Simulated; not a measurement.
Step 2 of the relaxation of B on the Si site in 3C silicon carbide, charge −1: positions (Å) and forces (eV/Å). Calculation: PBE, PAW (plane waves to 420 eV). 2×2×2 shifted k-points, no spin polarisation. The relaxation began from host sites, with small random moves. Other starts of this defect can end lower.

```
64
Lattice="8.7600 0.0000 0.0000 0.0000 0.0000 -8.7600 0.0000 8.7600 0.0000" Properties=species:S:1:pos:R:3:forces:R:3 pbc="T T T"
B     -0.0186    -0.0024     0.0311    0.0274   -0.0727   -0.1902
Si    -0.0164     2.1828    -2.1604    0.0491   -0.7565    0.1672
Si     2.1620     2.1525    -0.0001   -0.4550    0.1267    0.0811
Si     2.1722     0.0320    -2.1740   -0.4994   -1.2536    0.2165
C      1.0719     3.2916    -1.1099    0.7600   -0.0013    0.0942
C      1.1060     1.0858    -3.2691   -0.3672    0.6182   -0.4886
C      3.2500     1.0892    -1.1170    0.9275    0.4225    0.4912
C      3.2848     3.2863    -3.2823   -0.0330    0.0575   -0.1565
Si     0.0070     4.3648    -0.0139   -0.3417    0.6761    0.1691
Si     0.0015     6.6500    -2.1573    0.1449   -1.2403    0.2054
Si     2.1267     6.6052    -0.0073    0.6530   -0.0486    0.0197
Si     2.1902     4.4057    -2.1977   -0.1708   -0.2680    0.2284
C      1.0294     7.7069    -1.0369    0.0678    1.0868    0.1363
C      1.0847     5.4906    -3.2816    0.0527    0.1129   -0.0048
C      3.2863     5.4871    -1.0849   -0.2236    0.1157   -0.1886
C      3.2802     7.6730    -3.2848   -0.1371    0.0354    0.0596
Si    -0.0033     0.0037    -4.3622    0.1767   -0.1980   -0.2589
Si     0.0355     2.1520    -6.6098   -1.0577   -0.0154   -0.0387
Si     2.1910     2.1910    -4.3970   -0.0969   -0.2632    0.2004
Si     2.1790    -0.0191    -6.5928   -0.6507    0.4243   -0.2374
C      1.0752     3.2636    -5.5009    0.5606    0.2783    0.2146
C      1.0136     1.0163    -7.7195    0.5039   -0.2005   -0.2931
C      3.2761     1.0773    -5.5035    0.0725    0.3127    0.3718
C      3.2897     3.2778    -7.6706   -0.1842   -0.1112   -0.1360
Si     0.0065     4.3782    -4.3905   -0.1003    0.0551    0.1318
Si    -0.0049     6.5886    -6.5850    0.0884    0.2811   -0.5440
Si     2.1852     6.5789    -4.3835   -0.0468   -0.0561    0.0767
Si     2.1984     4.3714    -6.5803   -0.2682    0.1784   -0.0918
C      1.0984     7.6549    -5.4907   -0.1424    0.2404    0.5174
C      1.1001     5.4876    -7.6686   -0.1849   -0.5666    0.0981
C      3.2816     5.4724    -5.4756    0.1343   -0.0861    0.0231
C      3.2667     7.6681    -7.6579    0.4783   -0.2601   -0.3825
Si     4.3751     0.0026    -0.0091   -0.0063   -0.0288    0.1674
Si     4.3842     2.1918    -2.1881   -0.0493   -0.1726    0.0228
Si     6.6188     2.1705    -0.0130   -0.4966   -0.2478    0.4216
Si     6.5758    -0.0081    -2.1481    0.6398    0.5019   -0.0943
C      5.4941     3.2601    -1.0812   -0.1973    0.3677   -0.3788
C      5.4778     1.0868    -3.2837    0.0719    0.1366    0.0902
C      7.7130     1.0427    -0.9953    0.4290   -0.5492   -0.7402
C      7.6771     3.2696    -3.2822   -0.2334    0.2756   -0.0895
Si     4.3866     4.3849    -0.0090   -0.0080   -0.1464    0.0974
Si     4.3786     6.5872    -2.1879   -0.1287   -0.2777   -0.1140
Si     6.6131     6.5676     0.0029   -0.4393    0.9386    0.1115
Si     6.5763     4.3817    -2.1871   -0.0116   -0.1183    0.0005
C      5.4683     7.6661    -1.1205    0.0101   -0.1843    0.8026
C      5.4801     5.4731    -3.2806   -0.1020    0.0349   -0.1464
C      7.6408     5.4968    -1.1007    0.7911   -0.5317   -0.1757
C      7.6852     7.6521    -3.2577   -0.7494    0.5981   -0.6937
Si     4.3777    -0.0016    -4.3830   -0.0108    0.0221    0.0182
Si     4.3813     2.1795    -6.5810    0.0487    0.1210    0.0621
Si     6.5842     2.1789    -4.3853   -0.2859    0.1554    0.2694
Si     6.5917     0.0085    -6.5694    0.0385   -0.4489   -0.7089
C      5.4845     3.2769    -5.4767   -0.1797    0.1768    0.0596
C      5.4771     1.1100    -7.6606    0.0410   -0.3160   -0.2382
C      7.6482     1.0907    -5.4617    0.6955    0.1104   -0.1777
C      7.6567     3.2860    -7.6919    0.3573    0.1262    0.7310
Si     4.3818     4.3793    -4.3763    0.0870   -0.0298   -0.0892
Si     4.3823     6.5650    -6.5760   -0.0890    0.2822   -0.0308
Si     6.5765     6.5695    -4.3837    0.1977    0.0523    0.1902
Si     6.5665     4.3942    -6.5691    0.2568   -0.3384   -0.3684
C      5.4811     7.6700    -5.4696   -0.0271   -0.1769   -0.1440
C      5.4816     5.4915    -7.6789   -0.0671   -0.2277    0.2383
C      7.6857     5.4885    -5.5005   -0.4366   -0.2488    0.4997
C      7.7145     7.7030    -7.7110    0.1159    0.5190   -0.0845
```

The cell's energy here lies 0.42 eV above the relaxed end, reached after 5 steps.
